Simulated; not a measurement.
**A computed series for Sb2Te3: point defects**

Consider a 15-atom supercell of Sb2Te3 in the Bi2Te3 type structure (space group R-3m, No. 166) at its relaxed geometry.

```
Sb2Te3
1.0
    2.13805     1.23440     9.94161
   -6.41415     3.70321     0.00000
    0.00000    -7.40642     0.00000
Sb Te
6 9
Direct
  0.19717   0.73239   0.06572
  0.19717   0.06572   0.73239
  0.19717   0.39906   0.39906
  0.80283   0.93428   0.26761
  0.80283   0.26761   0.93428
  0.80283   0.60094   0.60094
  0.00000   0.33333   0.66667
  0.00000   0.66667   0.33333
  0.00000   0.00000   0.00000
  0.63050   0.54350   0.87683
  0.63050   0.87683   0.54350
  0.63050   0.21017   0.21017
  0.36950   0.12317   0.45650
  0.36950   0.45650   0.12317
  0.36950   0.78983   0.78983
```

One neutral defect a cell, atoms relaxed at fixed cell.

The values are results of Kohn–Sham DFT with the PBE-D3(BJ) functional, run with PAW and 420 eV plane waves, no spin-orbit coupling, not measurements.

```tsv
variant	pressure	largest displacement of a host atom from its site in the perfect cell
perfect supercell	0.0 GPa	–
Li interstitial (started 2.79 Å from the nearest host atom), symmetric start	1.2 GPa	0.09 Å
As on a Sb site, symmetric start	-0.81 GPa	0.17 Å
H interstitial (started 2.79 Å from the nearest host atom)	0.8 GPa	0.17 Å
Bi on a Sb site	[?]	[?]
```

### Question
What belongs in the blanks?

### Answer

- Bi on a Sb site, pressure: 0.5 GPa
- Bi on a Sb site, largest displacement of a host atom from its site in the perfect cell: 0.07 Å

In so small a cell the defect repeats every few ångströms: this is an ordered compound, not a dilute defect. The mesh was chosen for an insulator and is coarse for the gapless case. Defects with a symmetric start kept the site's symmetry and may sit on a saddle; the others started slightly shaken. All final runs are without spin polarisation.
